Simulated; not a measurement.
```
Ca
1.0
   -2.01360     2.01360     2.01227
    2.01360    -2.01360     2.01227
    2.01360     2.01360    -2.01227
Ca
1
Direct
  0.50000   0.50000   0.00000
```

Method: PBEsol, DFPT electron-phonon coupling, linearised Boltzmann equation (plane waves, PAW, scalar-relativistic). Condition of this run: hydrostatic pressure 5 GPa (the target of the relaxation). How the cell was made: relaxed with this functional, without spin-orbit coupling, then loaded as said.

Q: Estimate the phonon-limited resistivity at 300 K, by direction if it differs.

A: 12.6 μΩ·cm.

Q: How long is the mean free path there?

A: 30 nm, weighted by the current that each state carries. Wires not much wider than this gain resistivity from their walls.

A metal at this level (no band gap). Only scattering by harmonic phonons is included (no impurities, grain boundaries, electron-electron scattering or thermal expansion). Spin-orbit coupling is left out. The run warned that the eigensolver left some states short of its tolerance. Halving the electron mesh (28x28x28) moves the resistivity by up to 2 % at 300 K, the mean free path by up to 7 %. Smearing 0.20 eV; phonons on a 5x5x5 q mesh, which this run doesn't test.

Ca (I4/mmm) is not the form stable at room temperature and pressure; it is a metastable, high-pressure, high- or low-temperature or hypothetical form.
